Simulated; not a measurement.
Base system: MoSe₂ in the 2H-MoS2 type structure (space group P6_3/mmc, No. 194; a = 3.277 Å, c = 12.731 Å; layered, stacked along the Cartesian z axis).

Level of theory: PBE-D3(BJ)/PAW, no spin-orbit coupling, earlier PAW set.

Before the change:

- Band gap = 0.74 eV
- Volume per atom = 19.73 Å³

One thing is altered: the layers are restacked (two layers a cell, second turned by 180° and shifted by a/√3 one way, start P6_3/mmc; a/√3 is a third of the long diagonal of a hexagonal layer's cell, and shifts in brackets are in units of the in-plane vectors) and relaxed.

Starting cell:

```
CELL_PARAMETERS angstrom
     -1.63850    -2.83796     0.00000
     -1.63850     2.83796     0.00000
      0.00000     0.00000   -12.73102
ATOMIC_POSITIONS crystal
  Se 0.66667 0.33333 0.00000
  Mo 0.33333 0.66667 0.86852
  Se 0.66667 0.33333 0.73704
  Se 0.66667 0.33333 0.50000
  Mo 0.00000 0.00000 0.36852
  Se 0.66667 0.33333 0.23704
```

Task: How does this affect the band gap and volume per atom?

Result: The band gap increases by 0.394 eV (0.74 eV → 1.14 eV); the volume per atom grows by 1.83 Å³ to 21.56 Å³.

In the restacked cell, symmetry holds the Se atoms of facing layers directly above each other, which pushes the layers apart. This stacking is higher in energy than the base, and the layers could not slide out of it during the relaxation. No phonon test of stability was made.
